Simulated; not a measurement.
Worked example: zone-centre phonon calculation of ZrOs (Pm-3m, 2 atoms in the cell).

Method: LDA (PW92), default PAW files made with PBE (plane waves).

```yaml
crystal:
  lattice:
    - [3.28632, 0.00000, 0.00000]
    - [0.00000, 3.28632, 0.00000]
    - [0.00000, 0.00000, 3.28632]
  atoms:
    - { symbol: Zr, position: [0.50000, 0.50000, 0.50000] }
    - { symbol: Os, position: [0.00000, 0.00000, 0.00000] }
```

Reference input (self-consistent single point, DFT, LDA (PW92), plane waves, default PAW files made with PBE): basis.ecutwfc = 420 eV; kpoints.mp_grid.grid = 10 10 10; hamiltonian.xc = lda; hamiltonian.pseudopotentials = {kind: paw} (the program's default PAW files); scf.occupations.method = gaussian; scf.occupations.width = 0.1 eV. This run's input differs from it in these lines:

```diff
@@ -18,6 +18,5 @@
   occupations: { method: gaussian, width: 0.1 }
-output:
-  forces: true
-  eigenvalues: true
-  stress: true
+  convergence: { dr2_threshold: 1.0e-09 eV }
+phonons:
+  method: dfpt
```

Log, with long lists cut:

```
SCF iter   1: F=—  HF=-15196.966381 eV  |F-HF|=—  |Δ(HF+E_count)|=         —  Δρ=6.79e-3  dr2=1.48e-2  ethr=1.77e-3  ⟨swp⟩=4.0  Hψ=9107  notcnv=0
all-band conjugate gradients solve this SCF's bands
preconditioner: auto → none
SCF iter   2: F=—  HF=-15196.964936 eV  |F-HF|=—  |Δ(HF+E_count)|=   1.45e-3  Δρ=2.77e-3  dr2=1.49e-3  ethr=5.27e-5  ⟨swp⟩=1.0  Hψ=3278  notcnv=0
SCF iter   3: F=—  HF=-15196.964799 eV  |F-HF|=—  |Δ(HF+E_count)|=   1.37e-4  Δρ=5.77e-4  dr2=4.65e-5  ethr=5.33e-6  ⟨swp⟩=1.6  Hψ=2355  notcnv=0
SCF iter   4: F=—  HF=-15196.964798 eV  |F-HF|=—  |Δ(HF+E_count)|=   1.27e-6  Δρ=4.41e-5  dr2=3.81e-7  ethr=1.66e-7  ⟨swp⟩=2.0  Hψ=2451  notcnv=0
SCF iter   5: F=—  HF=-15196.964800 eV  |F-HF|=—  |Δ(HF+E_count)|=   2.93e-6  Δρ=4.06e-6  dr2=3.95e-9  ethr=1.36e-9  ⟨swp⟩=2.2  Hψ=3308  notcnv=0
SCF iter   6: F=-15196.964800 eV  HF=-15196.964800 eV  |F-HF|=1.09e-11  |Δ(HF+E_count)|=  4.55e-11  Δρ=7.29e-7  dr2=5.97e-11  ethr=3.57e-12  ⟨swp⟩=6.2  Hψ=10772  notcnv=0
SCF 1 converged in 6 iterations: F = -15196.964800 eV  dr2 = 5.97e-11
DFPT response loops at Γ: preconditioner auto → Kerker (q_TF=auto, 2.623 Å⁻¹) (partly filled bands, converged f_vac=0.000) …
Free energy (F): -15196.964800 eV
Internal energy: -15196.963911 eV  (E = F + TS)
E sigma→0 (E₀):  -15196.964356 eV
Entropy (-TS):   -0.000890 eV (-0.445 meV/atom)
Fermi energy:    19.061130 eV
--- Phonons (Γ-DFPT): 2 representative perturbations + reference, on 126 of 1000 k-points (Σ response iterations 8) ---
  k mesh reduced under 8 symmetry operations, with k and −k counted as one. Each operation leaves every solved perturbation unchanged …
  ASR residual: 6.450e-5 → 0.000e0 eV/Å²; symmetrization residual: 4.216e-7 eV/Å²
  ASR residual per site (eV/Å²): 3.39e-5 6.45e-5
  Γ frequencies (cm⁻¹): 0.00 0.00 0.00 168.14 168.14 168.14
  non-analytic LO–TO correction: not included (Born effective charges unavailable; polar crystals: no LO–TO splitting at Γ)
```

The run converged in 6 iterations. 

Summary of the result:
| Quantity | Result |
|---|---|
| Free energy E − TS (on the zero of these files) | -15196.9648 eV |
| Fermi level (on the code's own zero) | 19.06 eV |
| Zone-centre frequencies (cm⁻¹; negative means imaginary) | 0, 0, 0, 168, 168, 168 |

The starting cell comes from a database of computed structures (which also holds hypothetical and non-ambient phases and stackings), without a prior relaxation at this level. Its lattice was rescaled by up to half a per cent. Spin polarisation is off.

Keys are those of the program.
